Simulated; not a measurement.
VPt3 in the Cu3Au type structure (space group Pm-3m, No. 221; ferromagnetic)

VPt₃ has the cubic space group Pm-3m (No. 221), the Cu3Au type structure, Pearson symbol cP4. Lattice parameters: a = b = c = 3.8698 Å, α = β = γ = 90.00°. V on 1a is surrounded by 12 Pt at 2.736 Å (cuboctahedral). Pt on 3c is surrounded by 8 Pt at 2.736 Å and 4 V at 2.736 Å (cuboctahedral). (Neighbours: up to the widest gap in distance over summed covalent radii, below 1.35, at either atom.)

Level of theory: PBEsol, no spin-orbit coupling. Settings: 12×12×12 k-points, 0.05 eV Fermi–Dirac smearing.

| Property | Value |
|---|---|
| Volume per atom | 14.49 Å³ |
| Density | 18.23 g/cm³ |
| Band gap | zero |
| Magnetic state | ferromagnetic |
| Total energy | -10009.636 eV/atom (σ→0; compares only within this code and set-up) |

The magnetic state is the one reached from the starting moments; the real material's order can differ, and small cells can't hold many antiferromagnetic ones. Whether these cells are dynamically stable was not tested.
